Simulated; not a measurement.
**Effect of uniaxial strain ε_yy = −0.35 % on PbTiO3**

The reference is PbTiO$_{3}$ in the cubic perovskite structure (space group Pm-3m, No. 221; a = 3.936 Å). Axes: x, y, z lie along the cube axes.

The change: the cell is compressed by 0.35 % along y with no lateral relaxation, atoms relaxed at fixed cell.

The values are results of r2SCAN (PAW; 500 eV plane waves; no spin-orbit coupling), earlier PAW set, not measurements. k-mesh 8×8×8 (Γ-centred); smearing 0.05 eV (Fermi–Dirac).

The volume per atom shrinks by 0.04 Å³ (12.19 Å³ → 12.15 Å³) and the shortest interatomic distance decreases by 0.7 pm (196.8 pm → 196.1 pm). The energy is nearly the same and the pressure (mean of the normal stresses, compression positive) goes from zero to 0.68 GPa. The band gap shrinks by 0.02 eV, from 1.93 eV to 1.91 eV and the gap character comes out as indirect, Z → Γ. The smallest direct gap shrinks by 0.02 eV to 1.91 eV and the stress (xx, yy, zz, yz, xz, xy; compression positive) amounts to (0.46, 1.14, 0.46, 0.00, 0.00, 0.00) GPa.

Final structure:

```yaml
crystal:
  lattice:
    - [3.93551, 0.00000, 0.00000]
    - [0.00000, 3.92174, 0.00000]
    - [0.00000, 0.00000, 3.93551]
  atoms:
    - { symbol: Pb, position: [0.00000, 0.00000, 0.00000] }
    - { symbol: Ti, position: [0.50000, 0.50000, 0.50000] }
    - { symbol: O, position: [0.00000, 0.50000, 0.50000] }
    - { symbol: O, position: [0.50000, 0.50000, 0.00000] }
    - { symbol: O, position: [0.50000, 0.00000, 0.50000] }
```

Spin-orbit coupling, missing from the scalar runs, can matter with Pb. No phonon test of stability was made. All final runs are without spin polarisation. Many cubic perovskites are stable only at high temperature; tilts and polar distortions were not tested. This is not the structure that PbTiO3 has at room temperature and ambient pressure. k-point labels follow each cell's own Brillouin zone.
